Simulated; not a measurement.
## Li2S: biaxial strain +2.00 %, plane normal [001], relaxed out of plane

Take Li2S in the anti-fluorite structure (space group Fm-3m, No. 225; a = 5.655 Å) as the base. Axes: x, y, z lie along the cube axes.

The change: tensile biaxial strain of 2.00 % in the plane normal to [001], as in epitaxy on a mismatched substrate; the out-of-plane cell vector and the atoms relax.

Computed with PBEsol (plane waves to 420 eV, PAW, scalar-relativistic without spin-orbit coupling). Settings: 10×10×10 k-points, 0.05 eV Fermi–Dirac smearing.

The volume per atom increases by 0.47 Å³ (15.07 Å³ → 15.54 Å³) and the space group becomes I4/mmm (No. 139) (base: Fm-3m (No. 225)). The shortest interatomic distance goes up by 0.0255 Å (2.449 Å → 2.474 Å) and the energy increases by 3.5 meV/atom. The band gap decreases by 0.11 eV (3.20 eV → 3.09 eV) and the gap character comes out as indirect, Γ → M. The smallest direct gap shrinks by 0.21 eV to 4.00 eV and the electron mass becomes 0.60 mₑ along k, 0.35 mₑ across (at X) (base: 0.62 mₑ along k, 0.33 mₑ across (at X)). The hole mass comes out as 0.46 mₑ out of plane, 0.91 mₑ in plane (at Γ) and the valence-band top at Γ (three highest levels, from the VBM) goes from 0.00, 0.00, 0.00 eV to 0.00, -0.09, -0.09 eV. The out-of-plane strain comes out as -0.90 % and the ratio −ε⊥/ε∥ amounts to 0.45. The mean in-plane stress (compression positive) is -1.8 GPa.

Effective masses come from finite differences of ±0.01 Å⁻¹. Along k means along the line from Γ to the band edge. Whether these cells are dynamically stable was not tested. Labels are those of the standard path for the cell's own space group.

The program is an electronic-structure code.
